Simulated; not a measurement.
Step 4 of a relaxation of a melt-quenched model of amorphous Si$_{16}$Ge$_{8}$O$_{48}$. It is a model cell: composition and starting density were chosen by hand, and all elements were melted together.

```yaml
crystal:
  lattice:
    - [10.28118, 0.24910, 0.14057]
    - [0.24910, 9.92627, -0.42019]
    - [0.14057, -0.42019, 10.36093]
  atoms:
    - { symbol: Si, position: [0.37982, 0.68286, 0.19035] }
    - { symbol: Si, position: [0.85447, 0.26297, 0.35286] }
    - { symbol: Si, position: [0.13648, 0.90430, 0.22542] }
    - { symbol: Si, position: [0.32938, 0.64029, 0.91130] }
    - { symbol: Si, position: [0.16604, 0.10309, 0.63356] }
    - { symbol: Si, position: [0.28054, 0.12927, 0.34615] }
    - { symbol: Si, position: [0.95187, 0.75502, 0.36625] }
    - { symbol: Si, position: [0.22186, 0.19319, 0.90310] }
    - { symbol: Si, position: [0.34489, 0.42800, 0.33936] }
    - { symbol: Si, position: [0.91561, 0.46152, 0.68113] }
    - { symbol: Si, position: [0.00279, 0.96456, 0.96965] }
    - { symbol: Si, position: [0.17852, 0.88756, 0.80156] }
    - { symbol: Si, position: [0.63108, 0.98013, 0.70134] }
    - { symbol: Si, position: [0.86760, 0.16817, 0.62929] }
    - { symbol: Si, position: [0.59964, 0.36145, 0.47810] }
    - { symbol: Si, position: [0.51822, 0.16243, 0.92764] }
    - { symbol: Ge, position: [0.66625, 0.73160, 0.30521] }
    - { symbol: Ge, position: [0.76780, 0.71100, 0.59040] }
    - { symbol: Ge, position: [0.76430, 0.51091, 0.04148] }
    - { symbol: Ge, position: [0.54966, 0.02655, 0.43258] }
    - { symbol: Ge, position: [0.56612, 0.45048, 0.79555] }
    - { symbol: Ge, position: [0.77238, 0.18002, 0.07457] }
    - { symbol: Ge, position: [0.05932, 0.46461, 0.39453] }
    - { symbol: Ge, position: [0.06420, 0.47703, 0.93903] }
    - { symbol: O, position: [0.04119, 0.61561, 0.32338] }
    - { symbol: O, position: [0.75119, 0.07899, 0.67661] }
    - { symbol: O, position: [0.19925, 0.57520, 0.96715] }
    - { symbol: O, position: [0.40216, 0.02126, 0.35177] }
    - { symbol: O, position: [0.67422, 0.57934, 0.17701] }
    - { symbol: O, position: [0.55117, 0.28778, 0.84643] }
    - { symbol: O, position: [0.98828, 0.33001, 0.30075] }
    - { symbol: O, position: [0.04700, 0.87978, 0.35062] }
    - { symbol: O, position: [0.60402, 0.15532, 0.05902] }
    - { symbol: O, position: [0.48089, 0.44188, 0.41137] }
    - { symbol: O, position: [0.20706, 0.14803, 0.49250] }
    - { symbol: O, position: [0.84590, 0.31994, 0.70428] }
    - { symbol: O, position: [0.18291, 0.05924, 0.24262] }
    - { symbol: O, position: [0.69373, 0.82843, 0.71000] }
    - { symbol: O, position: [0.12043, 0.30823, 0.97334] }
    - { symbol: O, position: [0.41186, 0.53899, 0.80308] }
    - { symbol: O, position: [0.36168, 0.17646, 0.96895] }
    - { symbol: O, position: [0.87750, 0.16944, 0.47283] }
    - { symbol: O, position: [0.91205, 0.76929, 0.52148] }
    - { symbol: O, position: [0.81429, 0.59143, 0.69938] }
    - { symbol: O, position: [0.81022, 0.15692, 0.23429] }
    - { symbol: O, position: [0.23668, 0.19877, 0.74660] }
    - { symbol: O, position: [0.66536, 0.66192, 0.46380] }
    - { symbol: O, position: [0.87288, 0.05927, 0.97164] }
    - { symbol: O, position: [0.32223, 0.26948, 0.28935] }
    - { symbol: O, position: [0.60341, 0.42555, 0.62839] }
    - { symbol: O, position: [0.73736, 0.37780, 0.39737] }
    - { symbol: O, position: [0.28602, 0.77791, 0.83928] }
    - { symbol: O, position: [0.57651, 0.20025, 0.46604] }
    - { symbol: O, position: [0.55320, 0.02223, 0.83918] }
    - { symbol: O, position: [0.96690, 0.45385, 0.53370] }
    - { symbol: O, position: [0.49033, 0.74165, 0.28273] }
    - { symbol: O, position: [0.15330, 0.03654, 0.91595] }
    - { symbol: O, position: [0.81198, 0.33474, 0.02543] }
    - { symbol: O, position: [0.92959, 0.56273, 0.02302] }
    - { symbol: O, position: [0.21109, 0.94479, 0.66381] }
    - { symbol: O, position: [0.67001, 0.53750, 0.90162] }
    - { symbol: O, position: [0.04196, 0.47287, 0.77180] }
    - { symbol: O, position: [0.22194, 0.46373, 0.44278] }
    - { symbol: O, position: [0.66759, 0.92022, 0.35043] }
    - { symbol: O, position: [0.33949, 0.52926, 0.22372] }
    - { symbol: O, position: [0.02742, 0.85425, 0.84140] }
    - { symbol: O, position: [0.83633, 0.75306, 0.26506] }
    - { symbol: O, position: [0.41908, 0.67540, 0.03466] }
    - { symbol: O, position: [0.04367, 0.90117, 0.09888] }
    - { symbol: O, position: [0.01124, 0.10978, 0.66771] }
    - { symbol: O, position: [0.52111, 0.98231, 0.59187] }
    - { symbol: O, position: [0.25292, 0.78983, 0.20500] }
```

Level of theory: PBE, scalar-relativistic without spin-orbit coupling (plane waves to 420 eV, PAW). Sampling: the zone centre alone; Fermi-Dirac width 0.02 eV; no spin polarisation.

Task: Give the forces on the atoms.

Result: 
```tsv
atom	Fx	Fy	Fz
Si1	0.02	-0.13	0.00
Si2	-0.20	0.07	0.20
Si3	0.22	0.08	0.13
Si4	0.16	-0.43	-0.06
Si5	0.25	-0.07	-0.14
Si6	0.04	-0.09	0.22
Si7	0.13	-0.11	0.11
Si8	-0.21	-0.01	-0.01
Si9	0.02	-0.05	0.12
Si10	0.03	0.00	-0.16
Si11	0.42	0.02	-0.37
Si12	-0.17	0.14	-0.19
Si13	0.08	-0.13	0.09
Si14	-0.03	0.20	-0.08
Si15	-0.21	-0.06	0.04
Si16	-0.02	-0.02	0.13
Ge17	-0.33	-0.08	0.07
Ge18	-0.02	0.05	0.12
Ge19	-0.06	0.16	-0.05
Ge20	-0.16	0.01	-0.18
Ge21	0.00	-0.06	-0.05
Ge22	-0.36	-0.25	0.25
Ge23	0.11	0.02	0.04
Ge24	0.07	0.04	-0.07
O25	-0.07	0.08	0.01
O26	0.02	0.02	0.01
O27	-0.09	0.03	-0.01
O28	-0.07	0.13	-0.01
O29	0.00	-0.08	-0.09
O30	0.03	0.08	-0.09
O31	0.05	0.06	-0.04
O32	-0.05	0.02	0.00
O33	0.05	0.04	-0.08
O34	0.08	-0.08	0.02
O35	0.05	-0.02	-0.02
O36	-0.01	-0.05	-0.02
O37	-0.06	-0.12	-0.10
O38	0.01	-0.02	-0.07
O39	0.09	-0.05	-0.01
O40	-0.10	0.10	0.07
O41	0.05	-0.03	0.05
O42	-0.01	0.00	0.01
O43	-0.02	0.02	-0.06
O44	-0.02	0.02	0.01
O45	0.08	0.02	-0.07
O46	-0.02	0.03	0.00
O47	0.01	0.02	-0.09
O48	0.04	-0.02	0.00
O49	0.01	0.02	-0.03
O50	0.03	0.00	0.01
O51	0.12	-0.15	-0.04
O52	0.02	0.16	0.06
O53	0.08	0.17	-0.01
O54	0.03	0.04	-0.01
O55	0.06	-0.08	0.11
O56	0.26	0.01	-0.02
O57	-0.08	0.01	0.10
O58	0.08	0.14	-0.10
O59	0.01	0.02	0.02
O60	-0.01	0.06	0.06
O61	0.06	-0.03	0.09
O62	-0.02	0.01	0.04
O63	-0.03	-0.09	-0.04
O64	-0.02	0.08	0.02
O65	0.04	0.18	-0.08
O66	-0.03	0.01	0.12
O67	-0.07	-0.02	-0.11
O68	-0.02	0.09	0.03
O69	-0.14	-0.11	0.03
O70	-0.08	-0.04	0.06
O71	-0.02	-0.01	0.11
O72	-0.13	0.04	0.01
```
(forces in eV/Å)
